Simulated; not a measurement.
Where the default PAW files enter, the runs use the earlier of the program's two default sets.

Crystal: Li₃Bi (Fm-3m, not sure to be the ambient phase, 4 atoms a cell, 18.7 Å³ an atom); both levels run on this one cell.

Complex bands along the normal of (111) by the program (plane waves, PAW, no spin-orbit coupling). r2SCAN gives a gap of 0.77 eV and a slowest mid-gap decay of 0.079 1/Å.

Q: What does PBE give on the same cell, and what does that do to the current through 2 nm?

A: Gap 0.38 eV, κ = 0.051 1/Å. The mid-gap transmission through 2 nm changes by exp(2 × 20 × (0.079 − 0.051)) = a factor of 3.1 against r2SCAN.

The program is an electronic-structure code.
